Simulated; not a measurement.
Structure of amorphous Si24O51Sc2 (periodic cell):

```
CELL_PARAMETERS angstrom
     10.95089     0.10662     0.32322
      0.10662    10.11234     0.03583
      0.32322     0.03583    10.41506
ATOMIC_POSITIONS crystal
  Si 0.78408 0.44056 0.01320
  Si 0.41233 0.27562 0.13370
  Si 0.07964 0.07773 0.92995
  Si 0.94251 0.47756 0.30838
  Si 0.46528 0.88155 0.61099
  Si 0.16768 0.79975 0.90527
  Si 0.81189 0.99918 0.98378
  Si 0.60701 0.56478 0.83903
  Si 0.41907 0.34976 0.82857
  Si 0.95581 0.37249 0.58108
  Si 0.27933 0.76100 0.43901
  Si 0.41454 0.73229 0.00339
  Si 0.58205 0.22276 0.34712
  Si 0.40278 0.17287 0.59796
  Si 0.91382 0.06167 0.52586
  Si 0.81196 0.03036 0.28446
  Si 0.05513 0.81744 0.62972
  Si 0.66791 0.48590 0.28435
  Si 0.01170 0.58541 0.06555
  Si 0.18382 0.28612 0.72292
  Si 0.00033 0.31482 0.07392
  Si 0.40408 0.56363 0.25391
  Si 0.81664 0.63931 0.64067
  Si 0.72122 0.86547 0.47915
  O  0.76568 0.88231 0.32683
  O  0.26613 0.24233 0.59313
  O  0.93249 0.06123 0.36721
  O  0.48068 0.18707 0.46145
  O  0.08171 0.44368 0.02564
  O  0.17090 0.94978 0.97783
  O  0.31371 0.15746 0.14961
  O  0.01947 0.97092 0.59138
  O  0.80039 0.53128 0.33077
  O  0.44096 0.88698 0.04162
  O  0.14058 0.15315 0.80467
  O  0.69398 0.45125 0.89767
  O  0.70437 0.13150 0.34052
  O  0.06595 0.37293 0.68051
  O  0.00330 0.43635 0.44180
  O  0.84233 0.04093 0.13218
  O  0.54635 0.67381 0.94415
  O  0.69516 0.07886 0.92698
  O  0.36632 0.65212 0.12954
  O  0.30376 0.73325 0.90535
  O  0.38162 0.01740 0.61969
  O  0.95321 0.34020 0.22367
  O  0.43962 0.31160 0.97957
  O  0.07382 0.71244 0.99571
  O  0.69922 0.65031 0.74530
  O  0.53097 0.21286 0.20346
  O  0.52253 0.86124 0.74807
  O  0.01484 0.59389 0.22373
  O  0.78670 0.98106 0.56309
  O  0.07577 0.17680 0.05333
  O  0.49136 0.48627 0.78690
  O  0.14044 0.75469 0.51066
  O  0.27168 0.37302 0.81116
  O  0.86987 0.57142 0.02535
  O  0.46642 0.23538 0.72399
  O  0.69366 0.42537 0.14103
  O  0.37170 0.77387 0.55634
  O  0.87748 0.31307 0.99053
  O  0.84861 0.47973 0.63112
  O  0.62109 0.37132 0.38388
  O  0.13065 0.82461 0.76067
  O  0.93984 0.72094 0.67003
  O  0.37564 0.41090 0.21618
  O  0.76384 0.84892 0.97042
  O  0.91147 0.21772 0.57225
  O  0.76367 0.71537 0.51681
  O  0.94671 0.02131 0.90326
  O  0.28623 0.87482 0.32476
  O  0.57520 0.88982 0.49658
  O  0.31458 0.61496 0.37394
  O  0.55005 0.58916 0.27859
  Sc 0.60572 0.91289 0.90498
  Sc 0.30092 0.97008 0.16007
```

Methods: PBE, scalar-relativistic without spin-orbit coupling; r2SCAN, scalar-relativistic without spin-orbit coupling; HSE06, scalar-relativistic without spin-orbit coupling. Neutral PBE cell, which sets geometry, pressure and energy: sampling: a 2×2×2 Γ-centred mesh; Fermi-Dirac width 0.02 eV; no spin polarisation. Exact exchange is cut at the faces of this 10 Å cell, which leaves hybrid gaps a finite-size error.

The cell was made by melting and quenching with the CHGNet potential and then relaxed with DFT. O atoms were pushed apart during the dynamics, to hinder bonds among them. The hot cell started wider than the set density and was brought back towards it in steps. It is the lowest in DFT energy of 2 quenches. It is a model cell: composition and starting density were chosen by hand, and all elements were melted together. No dispersion term was used. Cooling ran many orders faster than in experiment, which tends to leave more defects and strain. A cell of this size samples the disorder only roughly. The volume was held where the preparation left it and the shape relaxed.

Task: Give the pressure and the spacing of the highest filled and lowest empty levels.

Result: 
The pressure on a 2×2×2 Γ-centred mesh is -0.68 GPa. The largest force and stress component on that mesh (the relaxation ran on the zone centre alone) comes out as 0.03 eV/Å and 0.7 GPa and the gap between localised states on a 2×2×2 Γ-centred mesh (PBE) comes out as 3.57 eV. The gap between localised states at the zone centre (PBE) comes out as 3.57 eV, the gap between localised states at the zone centre (r2SCAN) comes out as 4.07 eV and the gap between localised states at the zone centre (HSE06) comes out as 5.42 eV. The distance between the nearest levels spread over more than a fifth of the atoms or a third of the atoms of their main element (six at least) (PBE, zone centre) is 5.31 eV.

Task: At PBE and the zone centre, how localised are the states just below and above the Fermi level (participation number: the atoms over which a state spreads)?

Result: The highest filled state is spread over 3.0 atoms' worth, largest on O68, with weights by element (charge in smoothed Voronoi cells) O 0.92, Sc 0.06, Si 0.03. The lowest empty state is spread over 1.5 atoms' worth, largest on Sc77, with weights by element (charge in smoothed Voronoi cells) Sc 0.81, O 0.18, Si 0.02.

At PBE the levels at both edges of the gap are localised (band-tail or defect states), and the nearest spread-out levels lie 5.3 eV apart at the zone centre.

Neighbours within Si-Si 2.60 Å, Si-O 1.90 Å, Si-Sc 2.93 Å, O-O 1.58 Å, O-Sc 2.60 Å, Sc-Sc 3.41 Å count as bonded. Two cations that share two anions don't count as bonded, nor two that share one unless they lie closer than Si-Si 2.38 Å, Si-Sc 2.85 Å, Sc-Sc 3.32 Å.

Added carriers, by PBE, scalar-relativistic without spin-orbit coupling on the zone centre alone. Charged cells keep the cell fixed and stand in a uniform background, with no image correction, at a width of 0.01 eV; where the count is odd the moment is locked at 1 μB, unless the neutral cell bore moments. Each starts from the undistorted neutral geometry alone. PBE's self-interaction favours spread-out carriers, so it can miss traps that a hybrid finds.

Task: What happens at PBE when the cell takes an extra electron and the atoms relax?

Result: Relaxation lowers the charged cell by 0.51 eV. The largest moves are Sc77 0.64 Å, O72 0.36 Å, O61 0.26 Å, O30 0.25 Å. The level that holds the added charge spreads over 2.6 atoms' worth, most on Sc77 (weight 0.61): a localised (trapped) carrier, which neighbours of that atom can share. Bonds broken: O30-Sc77. Made neutral again at that geometry, the cell lies +0.52 eV from the neutral start.

Task: What happens at PBE when the cell takes a hole and the atoms relax?

Result: Relaxation lowers the charged cell by 0.46 eV. The largest moves are Sc76 0.26 Å, O42 0.23 Å, Si7 0.16 Å, Si3 0.09 Å. The level that was emptied spreads over 2.5 atoms' worth, most on O68 (weight 0.46): a localised (trapped) carrier, which neighbours of that atom can share. No bond crosses its cut-off with a change of over 0.15 Å (metal-metal contacts aside). Made neutral again at that geometry, the cell lies +1.33 eV from the neutral start.
